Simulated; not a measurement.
We consider LuPd₃ (Pm-3m, No. 221), described by PBE (PAW).

Settings: plane-wave cutoff 500 eV, scalar-relativistic PAW data made under PBE.

Computed at the level's own relaxed cell.

Problem. What does this level give for the equilibrium volume per atom and lattice constant a?

Solution. 
- equilibrium volume per atom: 17.09 Å³/atom
- lattice constant a: 4.089 Å

Spin–orbit coupling is not included.

Static lattice: no zero-point or thermal effects.

Computing time: about 2.7 core-minutes (a rough figure).
